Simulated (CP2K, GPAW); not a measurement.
A CP2K input for a self-consistent single point of TiPbO3 (P4mm, 5 atoms in the cell) (DFT LDA (Pade form), GPW, DZVP-MOLOPT-PBE-GTH basis, GTH-PBE potentials (POTENTIAL_UZH)):

```
&GLOBAL
  PROJECT tipbo3
  RUN_TYPE ENERGY_FORCE
  PRINT_LEVEL MEDIUM
&END GLOBAL
&FORCE_EVAL
  METHOD Quickstep
  STRESS_TENSOR ANALYTICAL
  &DFT
    BASIS_SET_FILE_NAME BASIS_MOLOPT_UZH
    POTENTIAL_FILE_NAME POTENTIAL_UZH
    &QS
      METHOD GPW
      EPS_DEFAULT 1E-10
    &END QS
    &MGRID
      CUTOFF 600
      REL_CUTOFF 50
      NGRIDS 5
    &END MGRID
    &SCF
      SCF_GUESS ATOMIC
      EPS_SCF 1E-6
      MAX_SCF 100
      ADDED_MOS 7
      &DIAGONALIZATION
        ALGORITHM STANDARD
      &END DIAGONALIZATION
      &MIXING
        METHOD BROYDEN_MIXING
        ALPHA 0.3
        NBUFFER 12
        BETA 1.5
      &END MIXING
    &END SCF
    &KPOINTS
      SCHEME MONKHORST-PACK 7 7 6
      GAMMA_CENTERED T
    &END KPOINTS
    &XC
      &XC_FUNCTIONAL PADE
      &END XC_FUNCTIONAL
    &END XC
    &PRINT
      &MO
        EIGENVALUES T
        OCCUPATION_NUMBERS T
        NDIGITS 8
        FILENAME mo
        &EACH
          QS_SCF 0
        &END EACH
        ADD_LAST NUMERIC
      &END MO
      &MULLIKEN ON
      &END MULLIKEN
    &END PRINT
  &END DFT
  &SUBSYS
    &CELL
      A 3.81980500 0.00000000 0.00000000
      B 0.00000000 3.81980500 0.00000000
      C 0.00000000 0.00000000 4.21988700
      PERIODIC XYZ
    &END CELL
    &COORD
      SCALED
      Ti       0.50000000     0.50000000     0.58251000
      Pb       0.00000000     0.00000000     0.12359000
      O        0.00000000     0.50000000     0.49416000
      O        0.50000000     0.00000000     0.49416000
      O        0.50000000     0.50000000     0.99578000
    &END COORD
    &KIND Ti
      BASIS_SET DZVP-MOLOPT-PBE-GTH-q12
      POTENTIAL GTH-PBE-q12
    &END KIND
    &KIND Pb
      BASIS_SET DZVP-MOLOPT-PBE-GTH-q4
      POTENTIAL GTH-PBE-q4
    &END KIND
    &KIND O
      BASIS_SET DZVP-MOLOPT-PBE-GTH-q6
      POTENTIAL GTH-PBE-q6
    &END KIND
  &END SUBSYS
  &PRINT
    &FORCES ON
    &END FORCES
    &STRESS_TENSOR ON
    &END STRESS_TENSOR
  &END PRINT
&END FORCE_EVAL
```

**Question.** Give the GPAW input for the same structure, mesh, smearing and functional.

**Answer.** One input that does it (others would too):

```python
from ase import Atoms
from ase.units import GPa
from gpaw import GPAW

atoms = Atoms(['Ti', 'Pb', 'O', 'O', 'O'],
              cell=[[3.819805, 0.000000, 0.000000],
                    [0.000000, 3.819805, 0.000000],
                    [0.000000, 0.000000, 4.219887]],
              scaled_positions=[[0.500000, 0.500000, 0.582510],
                                [0.000000, 0.000000, 0.123590],
                                [0.000000, 0.500000, 0.494160],
                                [0.500000, 0.000000, 0.494160],
                                [0.500000, 0.500000, 0.995780]],
              pbc=True)

calc = GPAW(mode={'name': 'pw', 'ecut': 950},
            xc='LDA',
            kpts={'size': (7, 7, 6), 'gamma': True},
            occupations={'name': 'fixed-uniform'},
            nbands=-8,
            convergence={'forces': 0.001, 'bands': -6},
            symmetry={'symmorphic': False, 'tolerance': 0.0005},
            maxiter=150)

atoms.calc = calc

energy = atoms.get_potential_energy()
print('Energy (eV):', round(energy, 6))
forces = atoms.get_forces()
print('Forces (eV/Ang):')
print(forces.round(5))
stress = atoms.get_stress()
print('Stress (GPa, Voigt):', (stress / GPa).round(4))
```

Basis settings and potentials, where a program has them, do not carry over. This input uses DFT LDA (Perdew-Wang 92), plane waves, GPAW PAW datasets LDA (gpaw-data 1.0.1). LDA parametrisations can differ slightly between programs. The CP2K input combines LDA with potentials made for PBE, which is inconsistent, whereas the GPAW datasets match the functional, so forces and stresses from the two inputs need not agree closely.

The starting cell comes from a database of computed structures (which also holds hypothetical and non-ambient phases and stackings), without a prior relaxation at this level. Its lattice was rescaled by a random factor within 2.5 % of one.
